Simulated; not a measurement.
Registries of Pb-slab on PtS2 (PtS2 octahedral (1T); the planes next to the gap being S below and Pb above; layers strained to one cell); energies are over the lowest registry tried, which need not be among these:

A. parallel, no shift, started at 2.9 Å; facing atoms over hollows or bridges
B. antiparallel, shifted by (2/3,1/3), started at 2.9 Å; facing atoms over hollows or bridges
C. antiparallel, no shift, started at 2.9 Å; facing atoms over hollows or bridges
D. parallel, shifted by (2/3,1/3), started at 2.9 Å; facing atoms over hollows or bridges
E. parallel, shifted by (1/3,2/3), started at 2.9 Å; facing Pb atop S

Values marked by level come from PBE+D3(BJ) (plane waves to 420 eV, PAW); PBE (plane waves to 420 eV, PAW); r2SCAN (plane waves to 500 eV, PAW). Geometries and values that name no level are of the first. Scalar-relativistic, without spin–orbit coupling; with elements this heavy it can move edges by tenths of an eV. A dipole correction is on.

### Question
Order them by energy over the lowest registry, lowest first.

### Answer
B (0.0 meV/Å²), D (2.6 meV/Å²), A (3.8 meV/Å²), C (5.6 meV/Å²), E (6.3 meV/Å²)
